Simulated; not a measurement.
rock salt AlN, (001) cell, strained to AlN -2.0% (AlN held in this type, which need not be the stable form; held in plane at the lattice of AlN strained by -2 %): strain -2.00 and -2.00 % in plane, +1.69 % along the normal after relaxing.

```xyz
4
Lattice="2.8207 0.0000 0.0000 0.0000 2.8207 0.0000 0.0000 0.0000 4.1391" Properties=species:S:1:pos:R:3 pbc="T T T"
Al     0.0000     0.0000     0.0000
N      1.4104     1.4104     0.0000
Al     1.4104     1.4104     2.0696
N      0.0000     0.0000     2.0696
```

Levels used, each named beside its values: PBE (plane waves to 420 eV, PAW); HSE06 (plane waves to 420 eV, PAW). Geometries and values that name no level are of the first. Scalar-relativistic, without spin–orbit coupling; PBE gaps are too small against experiment. Its k-point mesh 11×11×8, Fermi–Dirac width 0.01 eV. HSE06 ran on meshes of its own (7×7×5); its edges and gaps are taken over the mesh and over extra points off it, mostly where PBE has its edges.

All levels ran on one geometry.

```
level     mesh  gap (eV)  valence edge over the mean potential (eV)  conduction edge (eV)
-----  -------  --------  -----------------------------------------  --------------------
PBE    11×11×8      4.40                                       7.18                 11.58
HSE06    7×7×5         …                                          …                     …
```

Question: Fill in the missing entries.

Answer: 
- HSE06, gap (eV): 5.75
- HSE06, valence edge over the mean potential (eV): 6.35
- HSE06, conduction edge (eV): 12.10
